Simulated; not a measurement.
Consider an 8-atom supercell of CdS in the zinc blende structure (space group F-43m, No. 216; a = 5.927 Å) at its relaxed geometry.

Calculations: DFT with PBE, PAW potentials and a 420 eV plane-wave cutoff, scalar-relativistic without spin-orbit coupling.

Base values:

Pressure: 0.0 GPa

The change: a neutral S on a Cd site (antisite), atoms relaxed at fixed cell, starting from a slightly rattled geometry.

Tabulated Pauling electronegativity and covalent radius: Cd 1.69, 1.44 Å; S 2.58, 1.05 Å.

Question: What happens to the pressure?

Answer: The pressure goes from zero to -0.4 GPa.

Question: What does the calculation give for the largest displacement of a host atom from its site in the perfect cell after the change?

Answer: The largest displacement of a host atom from its site in the perfect cell amounts to 1.16 Å.

The cell is small, so the values are those of an ordered compound at a high defect concentration; dilute-limit values will differ. Starting moments died away, wholly or in part, for S on a Cd site (antisite); another magnetic solution may exist. The defect cell is spin-polarised and ends with 0.0 μB.
